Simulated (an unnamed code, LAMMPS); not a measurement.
**Pair distribution: Amorphous carbon, 1000 atoms, cooled at 50 K/ps under 6 GPa**

Cell 20.98 × 20.98 × 20.98 Å, C1000, 1000 atoms. Prepared with LCBOP (C.lcbop) (LAMMPS): heated to 4700 K at 1.8 g/cm3, cooled to 500 K at 50 K/ps under 6 GPa, released and minimised. 

All values below describe a structure whose atoms were moved on from the LCBOP minimum in the same cell. Its forces were then computed with PBE, support functions at accuracy medium on the grid of 420 eV (PAW; the unnamed code).

The PBE run was a single point without relaxation, so the structure is not a PBE minimum: force components up to 1.285 eV/Å are left.

(r (Å), g(r)): (1.050, 0.000); (1.150, 0.000); (1.250, 0.047); (1.350, 2.38); (1.450, 6.21); (1.550, 1.85); (1.650, 0.162); (1.750, 0.034); (1.850, 0.013); (1.950, 0.004); (2.050, 0.045); (2.150, 0.140); (2.250, 0.383); (2.350, 1.31); (2.450, 2.28); (2.550, 1.93); (2.650, 1.21); (2.750, 0.764); (2.850, 0.707); (2.950, 0.662); (3.050, 0.810); (3.150, 0.795); (3.250, 0.928); (3.350, 0.949); (3.450, 0.983); (3.550, 1.01); (3.650, 1.21); (3.750, 1.30); (3.850, 1.11); (3.950, 0.938); (4.050, 0.899); (4.150, 0.905); (4.250, 0.967); (4.350, 0.963); (4.450, 1.04); (4.550, 1.02); (4.650, 1.04); (4.750, 1.04); (4.850, 1.09); (4.950, 1.02); (5.050, 0.986); (5.150, 0.939); (5.250, 0.974); (5.350, 0.980); (5.450, 0.996); (5.550, 0.997); (5.650, 0.989); (5.750, 0.993); (5.850, 1.03); (5.950, 1.02); (6.050, 1.04); (6.150, 0.995); (6.250, 0.990); (6.350, 0.993); (6.450, 0.996); (6.550, 0.975); (6.650, 0.969); (6.750, 0.992); (6.850, 1.04); (6.950, 0.993)

Task: What do the first shell and the bonding look like?

Result: 
* **coordination (neighbours within 1.676 Å)**: 3.4 % 2-fold, 89.8 % 3-fold, 6.8 % 4-fold
* **C-C bonds, mean ± spread**: 1.454 ± 0.062 Å
* **bond angles, mean ± spread**: 117.9° ± 13.4°
